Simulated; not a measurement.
A user runs the unnamed code on ZrO₂ (P2_1/c, 12 atoms in the cell) and asks whether the run is sound. The aim is a self-consistent single point with DFT, PBE, plane waves, PAW files.

Cell that was meant: a = 5.0483 Å, b = 5.1209 Å, c = 5.2204 Å, α = 90.00°, β = 99.44°, γ = 90.00°.

Part of the input:

Unnamed-code input:
```yaml
  xc: pbe
  pseudopotentials: { paw: { folder: ./paw }, kind: paw }
scf:
  occupations: { method: fermi_dirac, width: 1.0 eV }
output:
  forces: true
  eigenvalues: true
```

Output (repeated stretches shortened):

```
WARN basis.ecutwfc = 420 eV, the default
WARN dft: RAYON_NUM_THREADS=1 ignored (pool sized by the plan → 1); use --threads N
   [... lines left out ...]
Symmetry: 4 space group operations
Space group: P21/c (ITA 14), of the structure as read, at distance tolerance 5.1e-5 Å
k-points: 10 of 27
Initial density: superposition of atomic densities (chi_scale 0.1, normalization cell, long waves kept (reshape's long-wave potential 0.01 eV rms))
Initial wavefunctions: pseudopotential atomic-orbital guess
Eigensolver: davidson
Functional: x = pbe(κ = 0.804, μ = 0.2195149727645171), c = pbe(β = 0.06672455060314922)
SCF iter   1: F=—  HF=-21298.211986 eV  |F-HF|=—  |Δ(HF+E_count)|=         —  Δρ=5.70e-2  dr2=4.49e0  ethr=3.10e-3  ⟨swp⟩=5.1  Hψ=3126  notcnv=0
all-band conjugate gradients solve this SCF's bands
preconditioner: auto → Resta (q_TF=auto, 2.584 Å⁻¹)
SCF iter   2: F=—  HF=-21297.603670 eV  |F-HF|=—  |Δ(HF+E_count)|=   6.08e-1  Δρ=3.14e-2  dr2=1.44e0  ethr=3.10e-3  ⟨swp⟩=1.0  Hψ=940  notcnv=0
   [... lines left out ...]
SCF iter   5: F=—  HF=-21297.436997 eV  |F-HF|=—  |Δ(HF+E_count)|=   1.05e-3  Δρ=2.14e-4  dr2=6.18e-5  ethr=6.41e-7  ⟨swp⟩=2.0  Hψ=1509  notcnv=0
SCF iter   6: F=—  HF=-21297.437078 eV  |F-HF|=—  |Δ(HF+E_count)|=   8.10e-5  Δρ=4.26e-5  dr2=2.77e-6  ethr=6.44e-8  ⟨swp⟩=2.0  Hψ=1310  notcnv=0
SCF iter   7: F=-21297.437081 eV  HF=-21297.437081 eV  |F-HF|=4.59e-8  |Δ(HF+E_count)|=   2.26e-6  Δρ=8.66e-6  dr2=8.28e-8  ethr=1.04e-10  ⟨swp⟩=7.1  Hψ=4118  notcnv=0
SCF 1 converged in 7 iterations: F = -21297.437081 eV  dr2 = 8.28e-8
Free energy (F): -21297.437081 eV
Internal energy: -21290.275995 eV  (E = F + TS)
E sigma→0 (E₀):  -21293.856538 eV
Entropy (-TS):   -7.161085 eV (-596.757 meV/atom)
Fermi energy:    13.448107 eV
--- Forces (eV/Å), atoms counted from 1 ---
  atom   1  Zr    -0.71298119     0.28047061    -0.19942161
  atom   2  Zr     0.71298119    -0.28047061     0.19942161
  atom   3  Zr     0.71298119     0.28047061     0.19942161
  atom   4  Zr    -0.71298119    -0.28047061    -0.19942161
  atom   5  O     -0.11861536    -0.04962044    -0.18677220
  atom   6  O      0.11861536     0.04962044     0.18677220
  atom   7  O      0.11861536    -0.04962044     0.18677220
   [... lines left out ...]
  atom  12  O      0.42186146     0.09077202    -0.16050598
--- Stress (GPa, compression-positive) ---
       26.855642       0.000000       1.256637
        0.000000      26.332599       0.000000
        1.256637       0.000000      24.049170
  P = ⅓ Tr σ = 25.7458 GPa (257.458 kbar)
  The stress holds the Pulay correction. Without it, at fixed plane waves, as pw.x and ABINIT print it: P = 25.3452 GPa
```

Task: Can these results be used? Check the input.

Result: The run is not sound. The fault is a smearing width that is far too large. A width of many tenths of an electronvolt moves electrons far across the Fermi level or the gap, and the free energy and its derivatives carry a large smearing term. To fix it, use a width small against the gap or band features. The run converged in 7 iterations without an error; against the sound input the free energy goes down by 149 meV/atom, the pressure goes from 20.09 to 25.75 GPa, the largest force goes from 0.442 to 0.792 eV/Å and the gap on the mesh goes from 4.011 to 4.321 eV.

An input that runs soundly differs in these lines (not the only fix; some lines may just follow from the change or write a value another way):
```diff
-  occupations: { method: fermi_dirac, width: 1.0 eV }
+  occupations: { method: fixed }
```

With that input, the run converged in 9 iterations: free energy E − TS (on the zero of these files) -21295.6475 eV; top of the valence band (on the code's own zero) 11.26 eV; gap on the k-point mesh 4.01 eV; pressure 20.09 GPa; largest force (vector length) 0.442 eV/Å (DFT, PBE, plane waves, PAW files).

On the sound input: the starting cell comes from a database of computed structures (which also holds hypothetical and non-ambient phases and stackings), without a prior relaxation at this level. Its lattice was rescaled by a random factor within 2.5 % of one. With a pressure of about 20 GPa the cell is away from its equilibrium volume at this level. The unnamed code's pressure includes its estimate of the finite-basis (Pulay) stress.
